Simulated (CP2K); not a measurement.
A self-consistent single point of Ca₃Mg (I4/mmm, 4 atoms in the cell) with CP2K.

Computed with PBEsol, GPW, DZVP-MOLOPT-SR-GTH basis, GTH-PBE potentials (GTH_POTENTIALS) (CP2K).

```
Ca3Mg
1.0
    6.62287     0.00000     0.00000
    2.22159     6.23915     0.00000
   -4.42223    -3.11957     3.81766
Ca Mg
3 1
Direct
  0.50000   0.50000   0.00000
  0.25000   0.75000   0.50000
  0.75000   0.25000   0.50000
  0.00000   0.00000   0.00000
```

Reference input (self-consistent single point, DFT LDA (Pade form), GPW, DZVP-MOLOPT-SR-GTH basis, GTH-PADE potentials (GTH_POTENTIALS)): CUTOFF = 1000 Ry; REL_CUTOFF = 60 Ry; SMEAR/METHOD = FERMI_DIRAC; ELECTRONIC_TEMPERATURE = 580.23 K; KPOINTS/SCHEME = MONKHORST-PACK 7 7 7; XC_FUNCTIONAL = PADE; Ca/BASIS_SET = DZVP-MOLOPT-SR-GTH; Ca/POTENTIAL = GTH-PADE-q10; Mg/BASIS_SET = DZVP-MOLOPT-SR-GTH; Mg/POTENTIAL = GTH-PADE-q10; METHOD = GPW; EPS_DEFAULT = 1e-10. This run's input differs from it in these lines:

```diff
@@ -43,3 +43,6 @@
     &XC
-      &XC_FUNCTIONAL PADE
+      &XC_FUNCTIONAL
+        &PBE
+          PARAMETRIZATION PBESOL
+        &END PBE
       &END XC_FUNCTIONAL
@@ -76,3 +79,3 @@
       BASIS_SET DZVP-MOLOPT-SR-GTH
-      POTENTIAL GTH-PADE-q10
+      POTENTIAL GTH-PBE-q10
     &END KIND
@@ -80,3 +83,3 @@
       BASIS_SET DZVP-MOLOPT-SR-GTH
-      POTENTIAL GTH-PADE-q10
+      POTENTIAL GTH-PBE-q10
     &END KIND
```

Output, abridged:

```
 SCF WAVEFUNCTION OPTIMIZATION

  Step     Update method      Time    Convergence         Total energy    Change
     1 NoMix/Diag. 0.30E+00      -     1.54463656      -173.4259761699 -1.73E+02
     2 Broy./Diag. 0.30E+00      -     0.03312201      -172.8243840288  6.02E-01
     3 Broy./Diag. 0.30E+00      -     0.09559305      -173.0212809640 -1.97E-01
     4 Broy./Diag. 0.30E+00      -     0.00370888      -173.0999118083 -7.86E-02
     5 Broy./Diag. 0.30E+00      -     0.00181526      -173.0729766716  2.69E-02
     6 Broy./Diag. 0.30E+00      -     0.00142144      -173.0586133333  1.44E-02
   [... 3 lines left out ...]
    10 Broy./Diag. 0.30E+00      -     0.00001323      -173.0582038571  3.32E-04
    11 Broy./Diag. 0.30E+00      -     0.00000130      -173.0580972653  1.07E-04
    12 Broy./Diag. 0.30E+00      -     0.00000176      -173.0581098984 -1.26E-05
    13 Broy./Diag. 0.30E+00      -     0.00000012      -173.0581115084 -1.61E-06
  *** SCF run converged in    13 steps ***

  Overlap energy of the core charge distribution:               0.00000000000000
  Self energy of the core charge distribution:               -363.34269888008862
  Core Hamiltonian energy:                                     93.50544559329086
  Hartree energy:                                             120.20581663555534
  Exchange-correlation energy:                                -23.42527191987210
  Electronic entropic energy:                                  -0.00140293716695
  Fermi energy:                                                 0.14330320004132

  Total energy:                                              -173.05811150839583
  Total energy (extrapolated to T->0):                       -173.05741003981234

   [... lines left out ...]

 STRESS| Analytical stress tensor [bar]
 STRESS|                        x                   y                   z
 STRESS|      x       -1.00178220250E+04   6.38300138674E+02  -6.11313368489E+02
 STRESS|      y        6.38300138674E+02  -1.04724497103E+04  -4.31241964209E+02
 STRESS|      z       -6.11313368489E+02  -4.31241964209E+02  -1.14359168635E+04
 STRESS| 1/3 Trace                                            -1.06420628663E+04
```

The run converged in 13 iterations. Against the reference run the pressure goes from -2.21 to -1.06 GPa. By symmetry all forces are zero here, so the largest force of 0.002 eV/Å (reference: 0.000) is numerical noise. So is the stress tensor's departure from tetragonal symmetry, such as its xz component of -0.06 GPa.

The starting cell comes from a database of computed structures (which also holds hypothetical and non-ambient phases and stackings), without a prior relaxation at this level. Its lattice was rescaled by a random factor within 2.5 % of one. Values carry the incompleteness of an atom-centred basis. The potentials were made for another functional than the one used.

Cost on one core of a shared machine: roughly 60 s.
